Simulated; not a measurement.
A structure of (GaN)6/(InN)6 wurtzite (0001) superlattice on InN off equilibrium:

```
CELL_PARAMETERS angstrom
      3.58077     0.00000     0.00000
     -1.79039     3.10104     0.00000
      0.00000     0.00000    31.84542
ATOMIC_POSITIONS crystal
  Ga 0.33333 0.66667 0.00000
  N  0.33333 0.66667 0.05700
  Ga 0.66667 0.33333 0.07580
  N  0.66667 0.33333 0.13280
  Ga 0.33333 0.66667 0.15160
  N  0.33333 0.66667 0.20860
  Ga 0.66667 0.33333 0.22740
  N  0.66667 0.33333 0.28440
  Ga 0.33333 0.66667 0.30320
  N  0.33333 0.66667 0.36020
  Ga 0.66667 0.33333 0.37900
  N  0.66667 0.33333 0.43600
  In 0.33333 0.66667 0.45853
  N  0.33333 0.66667 0.52687
  In 0.66667 0.33333 0.54940
  N  0.66667 0.33333 0.61773
  In 0.33333 0.66667 0.64027
  N  0.33333 0.66667 0.70860
  In 0.66667 0.33333 0.73114
  N  0.66667 0.33333 0.79947
  In 0.33333 0.66667 0.82200
  N  0.33333 0.66667 0.89033
  In 0.66667 0.33333 0.91287
  N  0.66667 0.33333 0.98120
```

Calculation: PBE (plane waves to 420 eV, PAW). Scalar-relativistic, without spin–orbit coupling. Its k-point mesh 12×12×1, Fermi–Dirac width 0.01 eV.

### Question
What forces act on the atoms (eV/Å, in the order given), and what is the pressure?

### Answer
```json
[
 {"atom": "Ga1", "Fx": "0.000", "Fy": "0.000", "Fz": "-2.503"},
 {"atom": "N2", "Fx": "0.000", "Fy": "0.000", "Fz": "2.431"},
 {"atom": "Ga3", "Fx": "0.000", "Fy": "0.000", "Fz": "-2.474"},
 {"atom": "N4", "Fx": "0.000", "Fy": "0.000", "Fz": "2.429"},
 {"atom": "Ga5", "Fx": "0.000", "Fy": "0.000", "Fz": "-2.430"},
 {"atom": "N6", "Fx": "0.000", "Fy": "0.000", "Fz": "2.432"},
 {"atom": "Ga7", "Fx": "0.000", "Fy": "0.000", "Fz": "-2.435"},
 {"atom": "N8", "Fx": "0.000", "Fy": "0.000", "Fz": "2.443"},
 {"atom": "Ga9", "Fx": "0.000", "Fy": "0.000", "Fz": "-2.444"},
 {"atom": "N10", "Fx": "0.000", "Fy": "0.000", "Fz": "2.457"},
 {"atom": "Ga11", "Fx": "0.000", "Fy": "0.000", "Fz": "-2.362"},
 {"atom": "N12", "Fx": "0.000", "Fy": "0.000", "Fz": "2.074"},
 {"atom": "In13", "Fx": "0.000", "Fy": "0.000", "Fz": "0.233"},
 {"atom": "N14", "Fx": "0.000", "Fy": "0.000", "Fz": "-0.162"},
 {"atom": "In15", "Fx": "0.000", "Fy": "0.000", "Fz": "0.146"},
 {"atom": "N16", "Fx": "0.000", "Fy": "0.000", "Fz": "-0.120"},
 {"atom": "In17", "Fx": "0.000", "Fy": "0.000", "Fz": "0.110"},
 {"atom": "N18", "Fx": "0.000", "Fy": "0.000", "Fz": "-0.102"},
 {"atom": "In19", "Fx": "0.000", "Fy": "0.000", "Fz": "0.100"},
 {"atom": "N20", "Fx": "0.000", "Fy": "0.000", "Fz": "-0.106"},
 {"atom": "In21", "Fx": "0.000", "Fy": "0.000", "Fz": "0.113"},
 {"atom": "N22", "Fx": "0.000", "Fy": "0.000", "Fz": "-0.166"},
 {"atom": "In23", "Fx": "0.000", "Fy": "0.000", "Fz": "0.100"},
 {"atom": "N24", "Fx": "0.000", "Fy": "0.000", "Fz": "0.237"}
]
```

Pressure: -4.17 GPa.
